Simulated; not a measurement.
Unnamed-code run on MgF2 (P1, 6 atoms in the cell): self-consistent single point.

Method: LDA (PW92), default PAW files made with PBE (plane waves; the unnamed code).

The change in words: 1 x 1 x 1 supercell, one F atom moved by 0.02 angstrom along z. Reference geometry:
```xyz
6
Lattice="4.6672 0.0000 0.0000 0.0000 4.7586 0.0000 0.0000 0.0000 3.1078" Properties=species:S:1:pos:R:3 pbc="T T T"
Mg     2.3336     2.3793     1.5539
Mg     0.0000     0.0000     0.0000
F      3.6676     0.8557     1.5539
F      0.9996     3.9029     1.5539
F      1.3340     1.5236     0.0000
F      3.3332     3.2350     0.0000
```

Reference input (self-consistent single point, DFT, LDA (PW92), plane waves, default PAW files made with PBE): basis.ecutwfc = 420 eV; kpoints.mp_grid.grid = 5 5 8; hamiltonian.xc = lda; hamiltonian.pseudopotentials = {kind: paw} (the program's default PAW files); scf.occupations.method = fermi_dirac; scf.occupations.width = 0.05 eV. This run's input differs from it in these lines:

```diff
@@ -9,3 +9,3 @@
     - { symbol: F, position_ang: [3.66762578, 0.85569595, 1.55389600] }
-    - { symbol: F, position_ang: [0.99957422, 3.90292905, 1.55389600] }
+    - { symbol: F, position_ang: [0.99957422, 3.90292905, 1.57389464] }
     - { symbol: F, position_ang: [1.33402578, 1.52361655, 0.00000000] }
```

Output (repeated stretches shortened):

```
SCF iter   1: F=—  HF=-6988.528926 eV  |F-HF|=—  |Δ(HF+E_count)|=         —  Δρ=2.09e-2  dr2=2.08e-1  ethr=1.77e-3  ⟨swp⟩=6.0  Hψ=13766  notcnv=0  defer=1
all-band conjugate gradients solve this SCF's bands
preconditioner: auto → Resta (q_TF=auto, 2.568 Å⁻¹)
SCF iter   2: F=—  HF=-6988.460360 eV  |F-HF|=—  |Δ(HF+E_count)|=   6.86e-2  Δρ=5.11e-3  dr2=4.90e-3  ethr=4.34e-4  ⟨swp⟩=2.1  Hψ=5453  notcnv=0  defer=195
   [... lines left out ...]
SCF iter   4: F=—  HF=-6988.457599 eV  |F-HF|=—  |Δ(HF+E_count)|=   4.81e-4  Δρ=6.45e-4  dr2=1.51e-4  ethr=3.18e-6  ⟨swp⟩=1.0  Hψ=2835  notcnv=0  defer=195
SCF iter   5: F=—  HF=-6988.457549 eV  |F-HF|=—  |Δ(HF+E_count)|=   4.98e-5  Δρ=9.26e-5  dr2=3.18e-6  ethr=3.14e-7  ⟨swp⟩=2.0  Hψ=4992  notcnv=0  defer=195
SCF iter   6: F=—  HF=-6988.457550 eV  |F-HF|=—  |Δ(HF+E_count)|=   8.33e-7  Δρ=7.25e-6  dr2=2.97e-8  ethr=2.08e-10  ⟨swp⟩=7.1  Hψ=15001  notcnv=0
SCF iter   7: F=-6988.457550 eV  HF=-6988.457550 eV  |F-HF|=1.06e-9  |Δ(HF+E_count)|=   6.76e-9  Δρ=1.93e-6  dr2=1.81e-9  ethr=6.18e-11  ⟨swp⟩=2.0  Hψ=10229  notcnv=0
SCF 1 converged in 7 iterations: F = -6988.457550 eV  dr2 = 1.81e-9
Free energy (F): -6988.457550 eV
Internal energy: -6988.457550 eV  (E = F + TS)
E sigma→0 (E₀):  -6988.457550 eV
Fermi energy:    4.719718 eV
--- Forces (eV/Å), atoms counted from 1 ---
  atom   1  Mg    -0.00016399     0.00018688     0.00756095
  atom   2  Mg    -0.00273464     0.00236092     0.05328221
  atom   3  F      0.17222725    -0.01780737    -0.00357955
  atom   4  F     -0.16936036     0.01533362    -0.08832815
  atom   5  F      0.17218479     0.01773275     0.01602665
  atom   6  F     -0.17215305    -0.01780671     0.01503638
--- Stress (GPa, compression-positive) ---
       -9.077752      -0.004511      -0.074761
       -0.004511      -9.237557       0.041378
       -0.074761       0.041378     -10.039705
  P = ⅓ Tr σ = -9.4517 GPa (-94.517 kbar)
  The stress holds the Pulay correction. Without it, at fixed plane waves, as pw.x and ABINIT print it: P = -10.3885 GPa
```

The run converged in 7 iterations. Against the reference run the free energy hardly moves (within 1 meV/atom), the pressure hardly changes (-9.46 to -9.45 GPa), the largest force goes from 0.173 to 0.192 eV/Å and the gap on the mesh stays at 6.435 eV.

The starting cell comes from a database of computed structures (which also holds hypothetical and non-ambient phases and stackings), without a prior relaxation at this level. Its lattice was rescaled by up to half a per cent. For this run, on top of that: 1 x 1 x 1 supercell, one F atom moved by 0.02 angstrom along z. With a pressure of about -9 GPa the cell is away from its equilibrium volume at this level. The unnamed code's pressure includes its estimate of the finite-basis (Pulay) stress. Without the estimate this run gives -10.39 GPa.

Keys are those of the unnamed code.
